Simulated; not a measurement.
# Polytypes of ZnS

Each stacking of close-packed layers was relaxed in full (another structure type may lie lower); h and c name layers with hexagonal and cubic neighbours, and n counts the layers along c. The k-point meshes leave errors of the order of half a meV per atom in these differences.

Values marked by level come from PBE (plane waves to 420 eV, PAW); HSE06 (plane waves to 420 eV, PAW). Geometries and values that name no level are of the first. No spin–orbit coupling; PBE gaps are too small against experiment. HSE06 ran on meshes of its own (6×6×3); its edges and gaps are taken over the mesh and over extra points off it, mostly where PBE has its edges.

```csv
"polytype (h, c layers)",hexagonality (%),space group,a (Å),c/(n a),"E − E(3C), PBE (meV/atom)",PBE gap (eV),HSE06 gap (eV)
10H (hcccchcccc),20,P6_3mc,3.848,0.8172,+0.5,–,–
10H (hccchchhcc),40,P3m1,3.847,0.8179,+1.1,–,–
24R (hcchhchc),50,R3m,3.847,0.8182,+1.4,–,–
24R (hccchhhc),50,R3m,3.847,0.8182,+1.4,–,–
9H (hccchhhhh),67,P3m1,3.846,0.8188,+1.9,–,–
15R (hchhh),80,R3m,3.846,0.8193,+2.3,–,–
2H (hh),100,P6_3mc,3.845,0.8200,[?],2.08,3.29
```

Problem. Fill in the missing entries.

Solution. 
- 2H (hh), E − E(3C), PBE (meV/atom): +2.9
